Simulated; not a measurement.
Subject: the formation energy of the CaC16 slab, two graphene sheets with Ca between them, from the listed reservoirs, divided by the area of its two faces. It holds the energy of putting Ca between the sheets as well as that of the faces, so it isn't a pure surface energy and can be negative. Reaction: 16 C (graphite) + Ca (fcc) → cell A.

Cell A: a slab of composition CaC16 built on C (graphite, P6₃/mmc) (0001), with 8 atoms on that crystal's sites, 17 atoms, hexagonal cell of 4.93 Å (21.0 Å²), symmetry P6/mmm, 4.5 Å thick under 15 Å of vacuum, in-plane vectors held at the crystal's; planes from bottom to top: C8 | Ca | C8; foreign atoms: Ca bound to 12 C at 2.65 Å; spin state with PBE: run without spin, k-point mesh 7×7×1.
```yaml
crystal:
  lattice:
    - [4.92992, 0.00000, 0.00000]
    - [-2.46496, 4.26944, 0.00000]
    - [0.00000, 0.00000, 19.33852]
  atoms:
    - { symbol: C, position: [0.16699, 0.33398, 0.38466] }
    - { symbol: C, position: [0.33398, 0.16699, 0.38466] }
    - { symbol: C, position: [0.16699, 0.83301, 0.38466] }
    - { symbol: C, position: [0.33333, 0.66667, 0.38662] }
    - { symbol: C, position: [0.66667, 0.33333, 0.38662] }
    - { symbol: C, position: [0.83301, 0.16699, 0.38466] }
    - { symbol: C, position: [0.66602, 0.83301, 0.38466] }
    - { symbol: C, position: [0.83301, 0.66602, 0.38466] }
    - { symbol: Ca, position: [0.00000, 0.00000, 0.50000] }
    - { symbol: C, position: [0.16699, 0.33398, 0.61534] }
    - { symbol: C, position: [0.33398, 0.16699, 0.61534] }
    - { symbol: C, position: [0.16699, 0.83301, 0.61534] }
    - { symbol: C, position: [0.33333, 0.66667, 0.61338] }
    - { symbol: C, position: [0.66667, 0.33333, 0.61338] }
    - { symbol: C, position: [0.83301, 0.16699, 0.61534] }
    - { symbol: C, position: [0.66602, 0.83301, 0.61534] }
    - { symbol: C, position: [0.83301, 0.66602, 0.61534] }
```

Reference: C (graphite, P6₃/mmc), 16 atoms in the cell, a perfect crystal on lattice vectors that match the other cells', k-point mesh 7×7×4 on the run's own vectors.

Reference: Ca (fcc, Fm-3m), 1 atom in the cell, k-point mesh 18×18×18 on the run's own vectors. Conventional cell: a = b = c = 5.437 Å, α = β = γ = 90.00°.

Plane-wave PAW calculations with the program, its PAW set soft_1, cutoff 420 eV, 500 eV for r2SCAN. The structures are at rest with PBE+D3(BJ), within the held lattices; other levels are single points on them. Neutral cells; Fermi-Dirac smearing of at most 0.10 eV in the solids, energies taken to zero width. The lattices are those relaxed with PBE+D3(BJ) or held as stated, so at other levels the solids can be strained, which adds to the spread. A dispersion term (D3(BJ), or D4 for r2SCAN) was computed beside these levels and is taken off wherever the name lacks it. No zero-point or thermal terms. The structures are the rest points that the relaxations reached, not proven lowest. No correction for cell size. Cell A has symmetry P6/mmm and got no random move, so less symmetric positions, which may lie lower, weren't tried.

### Question
Predict the value from r2SCAN.

### Answer
-0.03 J/m², for 16 C (graphite) + Ca (fcc) → cell A.

### Question
List the value at the remaining levels and say how far they part.

### Answer
| Level | value (J/m²) | less r2SCAN |
|---|---|---|
| PBE | -0.05 | -0.02 |
| PBE+D3(BJ) | 0.28 | 0.31 |
| r2SCAN+D4 | 0.15 | 0.18 |

The levels span 0.33 J/m², from PBE (-0.05) to PBE+D3(BJ) (0.28).
